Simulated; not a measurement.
Take SrVHO$_{2}$ (space group P4/mmm, No. 123; a = 3.843 Å, c = 3.638 Å; the known oxyhydride SrVO$_{2}$H, run here as a non-magnetic cell with one V atom) as the base. Axes: x, y, z lie along a, b, c of the conventional cell.

All numbers come from plane-wave PAW DFT at the PBEsol level (unnamed code 420 eV), without spin-orbit coupling.

Before the change:

| Item | Value |
|---|---|
| Pressure | 0.0 GPa |
| Shortest interatomic distance | 1.819 Å |
| Band gap | zero |

Now apply this change: tensor shear ε_xy = −3.47 % (engineering shear γ = -0.0694), atoms relaxed at fixed cell.

Predict the new pressure, energy relative to the base, shortest interatomic distance and band gap.

The pressure (mean of the normal stresses, compression positive) goes from zero to 0.3 GPa; the energy goes up by 18 meV/atom; the shortest interatomic distance remains 1.819 Å; the band gap remains zero.

Without a gap, meshes like the base's 12×12×13 leave anisotropic stresses uncertain by several tenths of a GPa, and small strain energies with them. The cells carry an imposed strain or load. No phonon test of stability was made. Starting moments died away, wholly or in part, for the base; the real compound is an antiferromagnetic insulator, an order that a cell with one V atom can't hold, so the zero gap belongs to the non-magnetic state only. No Hubbard U is applied, and correlation can decide whether such a compound is a metal. The final runs are not spin-polarised.
